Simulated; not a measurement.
Structure of amorphous Al48O74H2 on fcc Al (001) (periodic cell): Atoms 1 to 64 are the crystal's; the lateral cell is the crystal's, and c was relaxed. No test for moments was run.

```
CELL_PARAMETERS angstrom
     11.43239     0.00000     0.00000
      0.00000    11.43239     0.00000
      0.00000     0.00000    20.21960
ATOMIC_POSITIONS crystal
  Al 0.11102 0.10750 0.04837
  Al 0.16893 0.35143 0.04314
  Al 0.17301 0.62891 0.05585
  Al 0.12049 0.86903 0.05217
  Al 0.34486 0.20010 0.98764
  Al 0.39378 0.42815 0.01488
  Al 0.40323 0.68211 0.04013
  Al 0.31082 0.88394 0.95373
  Al 0.58808 0.09527 0.99969
  Al 0.66958 0.33383 0.01386
  Al 0.65603 0.66649 0.03406
  Al 0.66485 0.90594 0.94080
  Al 0.81841 0.14392 0.98805
  Al 0.93043 0.34243 0.02764
  Al 0.90868 0.59222 0.99291
  Al 0.89555 0.89785 0.01237
  Al 0.01839 0.97097 0.15880
  Al 0.02680 0.23343 0.14815
  Al 0.02476 0.47788 0.12615
  Al 0.97891 0.71138 0.10611
  Al 0.32029 0.99725 0.06590
  Al 0.28055 0.22015 0.13377
  Al 0.29555 0.48145 0.13093
  Al 0.29478 0.79927 0.14262
  Al 0.53637 0.99352 0.11972
  Al 0.51690 0.25065 0.10774
  Al 0.53868 0.50016 0.11310
  Al 0.53647 0.75537 0.13876
  Al 0.78647 0.02622 0.10711
  Al 0.78743 0.25984 0.12843
  Al 0.78232 0.50672 0.12219
  Al 0.77172 0.79017 0.12114
  Al 0.16034 0.11807 0.24425
  Al 0.17027 0.36958 0.22618
  Al 0.15302 0.63559 0.20232
  Al 0.16959 0.87102 0.25400
  Al 0.41628 0.10565 0.22245
  Al 0.40904 0.37122 0.22745
  Al 0.40366 0.61997 0.22577
  Al 0.44179 0.86944 0.24204
  Al 0.65505 0.13115 0.21074
  Al 0.65061 0.38093 0.22039
  Al 0.65049 0.61963 0.22868
  Al 0.67705 0.89620 0.22203
  Al 0.90339 0.11542 0.24212
  Al 0.89477 0.38869 0.22943
  Al 0.89162 0.63591 0.22263
  Al 0.91566 0.86458 0.26609
  Al 0.94730 0.91036 0.39061
  Al 0.03318 0.26612 0.32655
  Al 0.04793 0.51557 0.30587
  Al 0.92958 0.68547 0.36284
  Al 0.31376 0.98715 0.33763
  Al 0.30488 0.23657 0.32743
  Al 0.30329 0.48636 0.33557
  Al 0.18889 0.69662 0.34357
  Al 0.55228 0.93741 0.37666
  Al 0.54289 0.23679 0.30988
  Al 0.54733 0.49719 0.33240
  Al 0.46069 0.71776 0.35094
  Al 0.75150 0.02358 0.32897
  Al 0.77516 0.26708 0.31760
  Al 0.78568 0.50809 0.38578
  Al 0.70423 0.76178 0.33106
  Al 0.46279 0.16802 0.43521
  Al 0.46001 0.37487 0.53888
  Al 0.22905 0.52626 0.52167
  Al 0.79441 0.04519 0.49294
  Al 0.11433 0.40265 0.63699
  Al 0.95048 0.45922 0.51657
  Al 0.10138 0.72550 0.89554
  Al 0.97926 0.85336 0.61999
  Al 0.60322 0.72294 0.83612
  Al 0.18941 0.32133 0.46178
  Al 0.45439 0.90737 0.81684
  Al 0.86525 0.17801 0.81692
  Al 0.38621 0.62878 0.88971
  Al 0.03768 0.16141 0.93270
  Al 0.77758 0.91876 0.73318
  Al 0.69816 0.31026 0.47084
  Al 0.55172 0.79670 0.68870
  Al 0.64755 0.08545 0.77636
  Al 0.67580 0.54734 0.73979
  Al 0.19409 0.70344 0.59918
  Al 0.55287 0.32936 0.65312
  Al 0.93086 0.45999 0.76650
  Al 0.57995 0.07262 0.53869
  Al 0.00081 0.38131 0.88493
  Al 0.63084 0.32875 0.84940
  Al 0.18482 0.53205 0.81563
  Al 0.34128 0.79209 0.46738
  Al 0.58081 0.61818 0.48092
  Al 0.11350 0.77064 0.74365
  Al 0.29230 0.92684 0.69214
  Al 0.93873 0.59489 0.65950
  Al 0.12531 0.85459 0.48337
  Al 0.29079 0.06698 0.54909
  Al 0.41753 0.14893 0.85644
  Al 0.86348 0.68849 0.50979
  Al 0.19279 0.96728 0.84407
  Al 0.36446 0.64295 0.74682
  Al 0.91812 0.06982 0.69264
  Al 0.36399 0.39074 0.85739
  Al 0.68678 0.54249 0.89901
  Al 0.89000 0.24806 0.56915
  Al 0.69593 0.81421 0.57881
  Al 0.87500 0.76797 0.86617
  Al 0.05781 0.12322 0.47038
  Al 0.49238 0.58748 0.62755
  Al 0.18514 0.23003 0.83732
  Al 0.68009 0.14206 0.65351
  Al 0.30161 0.19532 0.69457
  O  0.47504 0.14124 0.94273
  O  0.69188 0.95043 0.53390
  O  0.63396 0.52407 0.41595
  O  0.06409 0.24493 0.41580
  O  0.82827 0.55481 0.72079
  O  0.30817 0.39339 0.51522
  O  0.01796 0.47084 0.69420
  O  0.92135 0.58109 0.57356
  O  0.39678 0.88544 0.39400
  O  0.60391 0.68780 0.74885
  O  0.16995 0.54380 0.60453
  O  0.28531 0.15420 0.78000
  O  0.17057 0.86194 0.90882
  O  0.02245 0.99353 0.64268
  O  0.27386 0.35178 0.38776
  O  0.01136 0.34623 0.57743
  O  0.67638 0.46400 0.81338
  O  0.21396 0.62315 0.88612
  O  0.75188 0.59672 0.97489
  O  0.20175 0.64054 0.75235
  O  0.82058 0.87185 0.92939
  O  0.96398 0.68967 0.92989
  O  0.68810 0.85595 0.66686
  O  0.54986 0.61700 0.89166
  O  0.19265 0.90919 0.76304
  O  0.02867 0.50902 0.82972
  O  0.89983 0.33577 0.81514
  O  0.21952 0.37928 0.81659
  O  0.41130 0.74687 0.81726
  O  0.85562 0.80297 0.57582
  O  0.42572 0.13109 0.52544
  O  0.87904 0.55516 0.45446
  O  0.28834 0.67276 0.52975
  O  0.00660 0.73248 0.67944
  O  0.66032 0.39108 0.92935
  O  0.53754 0.30854 0.46937
  O  0.11275 0.09388 0.86164
  O  0.92732 0.12293 0.51802
  O  0.29434 0.05859 0.64248
  O  0.02021 0.77069 0.81952
  O  0.82852 0.00563 0.41170
  O  0.20055 0.76601 0.42528
  O  0.08262 0.79155 0.55940
  O  0.88812 0.13783 0.90403
  O  0.94572 0.77588 0.44424
  O  0.38035 0.47647 0.93091
  O  0.23434 0.79592 0.66258
  O  0.77552 0.34616 0.39595
  O  0.18709 0.16947 0.51201
  O  0.10515 0.45993 0.48047
  O  0.43952 0.89122 0.72166
  O  0.58983 0.48686 0.67505
  O  0.32782 0.11969 0.39082
  O  0.81565 0.36260 0.52462
  O  0.93284 0.44743 0.95574
  O  0.50998 0.52925 0.54307
  O  0.06206 0.97669 0.44225
  O  0.37088 0.52997 0.81014
  O  0.38117 0.74211 0.95655
  O  0.50560 0.05905 0.80487
  O  0.30089 0.23649 0.89919
  O  0.55490 0.04089 0.44307
  O  0.58541 0.86754 0.86460
  O  0.34467 0.97294 0.87241
  O  0.46792 0.70554 0.44586
  O  0.70301 0.69795 0.51282
  O  0.27030 0.91879 0.51459
  O  0.54734 0.73404 0.60797
  O  0.75480 0.67187 0.85004
  O  0.83975 0.18208 0.64163
  O  0.20466 0.29832 0.66745
  O  0.70443 0.16793 0.50605
  O  0.48213 0.29741 0.83429
  O  0.70588 0.20083 0.82651
  H  0.43872 0.24735 0.69419
  H  0.61732 0.78495 0.98444
```

Computed with PBE, scalar-relativistic without spin-orbit coupling (plane waves to 420 eV, PAW).

The film was packed at random, melted and quenched on the CHGNet potential while the crystal's atoms were held, annealed with the faces free, and all was then relaxed with DFT. O atoms were pushed apart under 1.9 Å during the dynamics, to hinder bonds among them. The hot cell started wider than the set density and was brought back towards it in steps. It is the lowest in DFT energy of 8 quenches. It is a model cell: composition and starting density were chosen by hand. No dispersion term was used.

Bonds are counted up to Al-Al 2.66 Å, Al-O 2.38 Å, Al-H 1.82 Å, O-O 1.58 Å, O-H 1.16 Å, H-H 0.90 Å. Two cations that share two anions don't count as bonded, nor two that share one unless they lie closer than Al-Al 2.59 Å.

Question: Which bonds join crystal and film, and how many per nm² of interface (two interfaces a cell)?

Answer: Al-O: 39 (14.9 per nm²), Al-H: 2 (0.8 per nm²), Al-Al: 1 (0.4 per nm²).

Question: Give the coordination and bond lengths of the film's atoms.

Answer: 
```json
{
 "Mean coordination of Al by anions": "3.90 (3 with 1, 3 with 2, 6 with 3, 22 with 4, 12 with 5, 2 with 6); 11 close contacts or bonds to cations besides",
 "Mean coordination of O": "3.05 (2 with 2, 66 with 3, 6 with 4)",
 "Mean coordination of H": "2.00 (2 with 2)",
 "Mean Al-O bond": "1.848 Å (spread 0.093 Å)",
 "Mean Al-Al close contact": "2.568 Å (spread 0.035 Å)",
 "Mean Al-H bond": "1.743 Å (spread 0.066 Å)",
 "Bond angle at Al": "mean 107.1°, spread 21.5°",
 "Bond angle at O": "mean 116.4°, spread 18.2°"
}
```
